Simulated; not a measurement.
**What isotropic strain −5.60 % does to IrO2**

Take IrO₂ in the rutile structure (space group P4_2/mnm, No. 136; a = 4.4877 Å, c = 3.1615 Å) as the base.

Modification: the cell is scaled by 0.9440 in all directions, atoms relaxed at fixed cell.

Level of theory: Kohn–Sham DFT with the r2SCAN functional, run with PAW and 500 eV plane waves, scalar-relativistic without spin-orbit coupling. Γ-centred 11×11×15 mesh, Fermi–Dirac width 0.05 eV.

The volume per atom falls by 1.68 Å³ (10.61 Å³ → 8.93 Å³) and the space group remains P4_2/mnm (No. 136). The shortest interatomic distance shrinks by 0.115 Å (1.958 Å → 1.843 Å) and the energy goes up by 0.354 eV/atom. The pressure (mean of the normal stresses, compression positive) goes from zero to 79.3 GPa and the band gap is still zero.

Stability against distortions was not tested. No Hubbard U is applied, and correlation can decide whether such a compound is a metal. The final runs are not spin-polarised.
